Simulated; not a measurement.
**Na, alloy series**

Take Na in the bcc (W type) structure (space group Im-3m, No. 229) as the base.

Space group Im-3m (No. 229); a = 4.222 Å, b = 4.222 Å, c = 4.222 Å, α = 90.00°, β = 90.00°, γ = 90.00°

```csv
atom,site,symmetry,x,y,z
Na,2a,m-3m,0.0000,0.0000,0.0000
```
(The calculation used a cell of 1 atom; values per cell refer to that cell.)

The other end (x = 1) is H in the bcc (W type) structure (space group Im-3m, No. 229): 2.93 Å³/atom, gap zero. This is a hypothetical atomic metal, far higher in energy than hydrogen's stable form, H₂ molecules.

H replaces a fraction x of Na; each row is one arrangement (x, atoms in the cell, starting space group or random), fully relaxed.

Method: DFT with r2SCAN, PAW potentials and a 500 eV plane-wave cutoff, scalar-relativistic without spin-orbit coupling.

Candidates:
(a) x(H) = 0.75, 4 atoms, R-3m
(b) x(H) = 0.25, 4 atoms, P4/mmm
(c) x(H) = 0.5, 4 atoms, Imma

Notes on the quantities. mixing energy:  energy per atom relative to bcc Na and the hypothetical bcc H in the same proportions, so a negative value doesn't show stability against Na and H₂ (to 0.01 eV only: unlike meshes or grids).

Order them by mixing energy, highest first.

(a) x(H) = 0.75, 4 atoms, R-3m (-0.22 eV/atom), (b) x(H) = 0.25, 4 atoms, P4/mmm (-0.32 eV/atom), (c) x(H) = 0.5, 4 atoms, Imma (-0.84 eV/atom)

Each x is one ordered arrangement in a small cell, which overstates ordering effects compared with a random alloy. Each relaxation kept the symmetry of its starting cell; stability was not tested.
